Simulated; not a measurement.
## Band gap of SiO2 (model structure, started from the alpha cristobalite type, P4₁2₁2, No. 92, 12 atoms in the cell) at several levels of theory

No measured value is used here.

```json
[
 {"level (code)": "LDA", "value (eV)": "5.55 (direct)", "cell (Å³/atom)": "14.00"},
 {"level (code)": "PBEsol", "value (eV)": "5.57 (direct)", "cell (Å³/atom)": "14.79"},
 {"level (code)": "r²SCAN", "value (eV)": "6.35 (direct)", "cell (Å³/atom)": "14.29"},
 {"level (code)": "r²SCAN+rVV10", "value (eV)": "6.35 (direct)", "cell (Å³/atom)": "13.48"}
]
```

Computed values are for a static lattice.  Each level is taken at its own relaxed cell. Cutoffs differ between the levels. The program's density-functional and Hartree–Fock values are scalar-relativistic unless marked +SOC, with PAW data made under PBE.

A model structure was made by putting elements into a prototype or built by hand; here it ended with the formula and space group of a phase in our tables.

The program is an electronic-structure code.
